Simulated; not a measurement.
Zn on the Ga site (Zn_Ga) in spinel ZnGa2O4

Calculation: PBE, PAW (plane waves to 420 eV). A 1×1×1 supercell of 56 sites was used; the energies come from a 2×2×2 Γ-centred sampling of its zone. Site at the start: the Ga site. Charged cells carry a point-charge image correction with potential alignment at far atoms. Dielectric constants: PBE linear response of the host. Finite-size and sampling errors can reach tenths of an eV here.  Spin–orbit coupling is left out. Each state is the lowest found from its start.

```
charge         moment (μB)  point group  largest move off a lattice site (Å)  image correction with alignment (eV)
------  ------------------  -----------  -----------------------------------  ------------------------------------
+1†     not spin-polarised            –                                 0.04                                  0.05
0†                     1.0            –                                 0.06                                  0.00
−1      not spin-polarised          D3d                                 0.10                                  0.23
```

† Not settled in this cell, so no level is given: charge +1: a level filled in part, no spin-polarised start tried, level within 0.1 eV of a band edge or past it; charge 0: a level filled in part.

Point groups are those of the whole cell at tolerances of 0.03 and 0.1 Å ("near" where only the looser one holds); none is given for unsettled states.

Flagged in the runs: a host whose relaxation on this sampling wasn't shown to rest.

All states together cost about 40 core-minutes (a rough figure).
